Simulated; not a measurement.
For SiC (P6₃mc, No. 186, 12 atoms in the cell; start mp-7631), PBEsol (PAW) gives:

| Quantity | Result |
|---|---|
| lattice parameter a | 3.079 Å |
| lattice parameter c | 15.107 Å |

**Question.** What does r²SCAN+rVV10 (PAW) give for the same quantities?

**Answer.** 
- lattice constant a: 3.076 Å (falls by 0.1 %)
- lattice parameter c: 15.092 Å (drops by 0.1 %)

Changes are worked out from the printed values.

Unless a cell is named, each level is at its own relaxed cell (PBEsol 10.33, r²SCAN+rVV10 10.30 Å³/atom).

Caveats: the relaxation could not lower the start's symmetry, so the cell can be a saddle point above a distorted one (PBEsol, r²SCAN+rVV10). The program's density-functional and Hartree–Fock values are scalar-relativistic unless marked +SOC, with PAW data made under PBE.

A start named mp-… is a Materials Project structure, which need not be a measured phase.
